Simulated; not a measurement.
Take GaP in the zinc blende structure (space group F-43m, No. 216; a = 5.4385 Å) as the base. Axes: x, y, z lie along the cube axes.

Structures relaxed with plane-wave PAW DFT at the PBEsol level (unnamed code 420 eV), without spin-orbit coupling.

Base:

Simulated powder pattern, Cu Kα1, λ = 1.54056 Å (kinematic, ideal powder, no thermal factors, no anomalous dispersion; the 14 strongest lines at most, above 2 %, up to 2θ = 90°):

```json
[
 {"2θ (°)": "28.40", "I/Imax (%)": "100", "hkl": "(111)"},
 {"2θ (°)": "32.91", "I/Imax (%)": "14", "hkl": "(200)"},
 {"2θ (°)": "47.23", "I/Imax (%)": "61", "hkl": "(220)"},
 {"2θ (°)": "56.04", "I/Imax (%)": "42", "hkl": "(311)"},
 {"2θ (°)": "58.77", "I/Imax (%)": "3.8", "hkl": "(222)"},
 {"2θ (°)": "69.02", "I/Imax (%)": "9.4", "hkl": "(400)"},
 {"2θ (°)": "76.25", "I/Imax (%)": "16", "hkl": "(331)"},
 {"2θ (°)": "78.60", "I/Imax (%)": "4.4", "hkl": "(420)"},
 {"2θ (°)": "87.87", "I/Imax (%)": "20", "hkl": "(422)"}
]
```

The change: compressive biaxial strain of 1.36 % in the plane normal to [001], as in epitaxy on a mismatched substrate; the out-of-plane cell vector and the atoms relax.

After the change:

Simulated powder pattern, Cu Kα1, λ = 1.54056 Å (kinematic, ideal powder, no thermal factors, no anomalous dispersion; the 14 strongest lines at most, above 2 %, up to 2θ = 90°):

```json
[
 {"2θ (°)": "28.56", "I/Imax (%)": "100", "hkl": "(111)"},
 {"2θ (°)": "32.51", "I/Imax (%)": "5.0", "hkl": "(020)"},
 {"2θ (°)": "33.38", "I/Imax (%)": "9.4", "hkl": "(200)"},
 {"2θ (°)": "47.28", "I/Imax (%)": "41", "hkl": "(220)"},
 {"2θ (°)": "47.92", "I/Imax (%)": "20", "hkl": "(202)"},
 {"2θ (°)": "55.60", "I/Imax (%)": "15", "hkl": "(131)"},
 {"2θ (°)": "56.74", "I/Imax (%)": "28", "hkl": "(311)"},
 {"2θ (°)": "59.11", "I/Imax (%)": "3.8", "hkl": "(222)"},
 {"2θ (°)": "68.08", "I/Imax (%)": "3.3", "hkl": "(040)"},
 {"2θ (°)": "70.11", "I/Imax (%)": "6.0", "hkl": "(400)"},
 {"2θ (°)": "76.40", "I/Imax (%)": "11", "hkl": "(331)"},
 {"2θ (°)": "77.37", "I/Imax (%)": "5.3", "hkl": "(313)"},
 {"2θ (°)": "87.51", "I/Imax (%)": "6.7", "hkl": "(242)"},
 {"2θ (°)": "88.93", "I/Imax (%)": "13", "hkl": "(422)"}
]
```

The indices refer to the base's conventional cell, but after the change its axes are relabelled: the second index runs along the normal of the strained plane (z, the [001] above), and the first and third lie in the plane. One index is shown for lines that coincide. The space group is now I-4m2 (No. 119).

Whether these cells are dynamically stable was not tested.
